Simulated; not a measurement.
## Defect calculation: O interstitial in metastable Nb2O5 (C2/c)

The numbers are results of PBE, PAW (plane waves to 420 eV), not measurements. A supercell of 112 sites (1×2×2 repeats of a cell of 28 atoms) was used; the energies come from a 2×2×2 shifted sampling of its zone. Site at the start: void with 4O nearest. Charged cells carry a point-charge image correction with potential alignment at far atoms. Dielectric constants: PBE linear response of the host. These values are not converged in cell size to better than tenths of an eV.  Spin–orbit coupling is left out. Each state is the lowest found from its start.

Formation energies E_f are given with the Fermi level at the valence-band maximum. Chemical conditions: Nb-rich (Δμ(O) = -3.71 eV; only phases computed here count, gases as isolated molecules at 0 K); O-rich (Δμ(O) = 0.00 eV; only phases computed here count, gases as isolated molecules at 0 K). Reference phases: O: O2 molecule in a box.

The name describes the start; the neighbours show where the atoms ended.

Charges with a result: +1, 0, −1, −2. Others weren't obtained, and one of them could lie lower, also by skipping a charge.

| charge | moment (μB) | largest move off a lattice site (Å) | neighbours of the last O atom of the defect at the end (Å) | image correction with alignment (eV) | E_f, Nb-rich (eV) | E_f, O-rich (eV) | above the lowest spin state (eV) |
|---|---|---|---|---|---|---|---|
| +1 | 1.0 | 0.68 | O 1.35, Nb 2.21, Nb 2.33, O 2.51, O 2.58, O 2.64, O 2.70 | 0.11 | 4.93 | 1.23 | 0.00 |
| 0 | not spin-polarised | 0.75 | O 1.46, Nb 2.10, Nb 2.20 | 0.00 | 5.40 | 1.69 | 0.00 |
| 0 | 0.0 | 0.75 | O 1.46, Nb 2.10, Nb 2.20 | 0.00 | 5.40 | 1.69 | 0.00 |
| −1 | 1.0 | 0.93 | O 1.98, Nb 2.07, Nb 2.19, O 2.37, O 2.43, Nb 2.44 | -0.05 | 7.45 | 3.74 | 0.00 |
| −2 | not spin-polarised | 0.84 | Nb 1.97, Nb 2.01, O 2.25, O 2.28, O 2.31 | -0.05 | 8.61 | 4.91 | 0.00 |

Starting moments that weren't kept: charge 0 began with 2 μB and ended with 0.0.

Transition levels above the valence-band maximum: ε(+1/0) = 0.46 eV; ε(0/−1) = 2.05 eV; ε(−1/−2) = 1.16 eV. On the lower envelope of the bound states, inside the gap: (+1/0) at 0.46 eV; (0/−2) at 1.61 eV; the others aren't thermodynamic.

Flagged in the runs: a host whose relaxation on this sampling wasn't shown to rest, a strain field that reaches the edge of the cell.
